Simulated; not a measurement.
We consider TiCu (P4/nmm, No. 129), described by PBEsol (plane waves, PAW).

Settings: plane-wave cutoff 520 eV, 18×18×10 k mesh (along the axes of the cell as run), Fermi–Dirac smearing 0.05 eV, no spin polarisation, scalar-relativistic PAW data made under PBE.

Computed at the level's own relaxed cell.

Q: What does this level give for the lattice parameter a, c axis length and bulk modulus?

A: 
* **lattice parameter a**: 3.076 Å
* **c axis length**: 5.839 Å
* **bulk modulus**: 147 GPa

The run finds no gap.

Note: the bulk modulus is −V dP/dV from two relaxed cells at ±2 % in volume.

Computed values are for the static lattice.

Cost on a shared machine: around 4 core-minutes (rough).
